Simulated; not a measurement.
## A computed series for CdS: response to strain

Start from CdS in the zinc blende structure (space group F-43m, No. 216).

```xyz
2
Lattice="0.0000 2.9633 2.9633 2.9633 0.0000 2.9633 2.9633 2.9633 0.0000" Properties=species:S:1:pos:R:3 pbc="T T T"
Cd     0.0000     0.0000     0.0000
S      1.4817     1.4817     1.4817
```

Cartesian axes are those of the cell as printed.

Strains are applied to the cell and any free atomic positions relax; under biaxial strain the out-of-plane vector relaxes too.

Calculations: PBE, PAW, 420 eV (without spin-orbit coupling).

Notes on the quantities. energy relative to the base: free energy F.

| biaxial strain, plane normal [001], relaxed out of plane (%) | energy relative to the base (meV/atom) |
|---|---|
| -3 | 7.4 |
| -2.5 | 5.1 |
| -2 | 3.2 |
| -1.5 | 1.8 |
| -1 | ? |
| -0.5 | 0.2 |
| 0 | 0.0 |

### Question
Fit ΔE = Aε² + Bε³ (ε in %) to the rows shown and predict the withheld row.

### Answer
Least squares on the printed values gives A = 0.769 and B = -0.018 meV/atom (largest residual 0.0 meV/atom); this predicts 0.8 meV/atom, and the run gives 0.8 meV/atom, in agreement.

Stability against distortions was not tested.
